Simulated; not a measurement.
Start of a relaxation of (Si)6/(Ge)2 zinc blende (110) superlattice on Si:

```yaml
crystal:
  lattice:
    - [3.86904, 0.00000, 0.00000]
    - [0.00000, 5.46735, 0.00000]
    - [0.00000, 0.00000, 15.82488]
  atoms:
    - { symbol: Si, position: [0.00000, 0.00000, 0.00000] }
    - { symbol: Si, position: [0.50000, 0.25000, 0.00000] }
    - { symbol: Si, position: [0.50000, 0.50000, 0.12225] }
    - { symbol: Si, position: [0.00000, 0.75000, 0.12225] }
    - { symbol: Si, position: [0.00000, 0.00000, 0.24449] }
    - { symbol: Si, position: [0.50000, 0.25000, 0.24449] }
    - { symbol: Si, position: [0.50000, 0.50000, 0.36674] }
    - { symbol: Si, position: [0.00000, 0.75000, 0.36674] }
    - { symbol: Si, position: [0.00000, 0.00000, 0.48898] }
    - { symbol: Si, position: [0.50000, 0.25000, 0.48898] }
    - { symbol: Si, position: [0.50000, 0.50000, 0.61123] }
    - { symbol: Si, position: [0.00000, 0.75000, 0.61123] }
    - { symbol: Ge, position: [0.00000, 0.00000, 0.73898] }
    - { symbol: Ge, position: [0.50000, 0.25000, 0.73898] }
    - { symbol: Ge, position: [0.50000, 0.50000, 0.87225] }
    - { symbol: Ge, position: [0.00000, 0.75000, 0.87225] }
```

The numbers are results of PBE (plane waves to 420 eV, PAW), not measurements. No spin–orbit coupling. Its k-point mesh 8×6×2, Fermi–Dirac width 0.01 eV.

Held fixed: cell quantities a, b, angles; free forces relaxed under 0.02 eV/Å.

Task: What does it relax into, and how much energy is released?

Result: The energy falls by 0.103 eV, and the end has space group Pmna, which the start had and the run cannot lower.

```yaml
crystal:
  lattice:
    - [3.86904, 0.00000, 0.00000]
    - [0.00000, 5.46735, 0.00000]
    - [0.00000, 0.00000, 15.75678]
  atoms:
    - { symbol: Si, position: [0.00000, 0.00239, 0.00006] }
    - { symbol: Si, position: [0.50000, 0.24761, 0.00006] }
    - { symbol: Si, position: [0.50000, 0.50078, 0.12171] }
    - { symbol: Si, position: [0.00000, 0.74922, 0.12171] }
    - { symbol: Si, position: [0.00000, 0.00014, 0.24425] }
    - { symbol: Si, position: [0.50000, 0.24986, 0.24425] }
    - { symbol: Si, position: [0.50000, 0.50014, 0.36698] }
    - { symbol: Si, position: [0.00000, 0.74986, 0.36698] }
    - { symbol: Si, position: [0.00000, 0.00078, 0.48952] }
    - { symbol: Si, position: [0.50000, 0.24922, 0.48952] }
    - { symbol: Si, position: [0.50000, 0.50239, 0.61117] }
    - { symbol: Si, position: [0.00000, 0.74761, 0.61117] }
    - { symbol: Ge, position: [0.00000, 0.99139, 0.73867] }
    - { symbol: Ge, position: [0.50000, 0.25861, 0.73867] }
    - { symbol: Ge, position: [0.50000, 0.49139, 0.87256] }
    - { symbol: Ge, position: [0.00000, 0.75861, 0.87256] }
```
